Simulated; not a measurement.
**BaS, response to strain**

Take BaS in the rock salt structure (space group Fm-3m, No. 225; a = 6.331 Å) as the base. Axes: x, y, z lie along the cube axes.

Strains are applied to the cell and any free atomic positions relax.

Level of theory: PBEsol, PAW, cutoff 420 eV, no SOC.

Candidates:
(a) uniaxial strain ε_zz = +0.50 %
(b) uniaxial strain ε_zz = −2.00 %
(c) uniaxial strain ε_zz = −3.00 %
(d) uniaxial strain ε_zz = +3.00 %

Notes on the quantities. energy relative to the base: free energy F.

Problem. Order them by energy relative to the base, lowest first.

Solution. (a) uniaxial strain ε_zz = +0.50 % (+0.2 meV/atom), (b) uniaxial strain ε_zz = −2.00 % (+4.5 meV/atom), (d) uniaxial strain ε_zz = +3.00 % (+8.1 meV/atom), (c) uniaxial strain ε_zz = −3.00 % (+11 meV/atom)

No phonon test of stability was made.
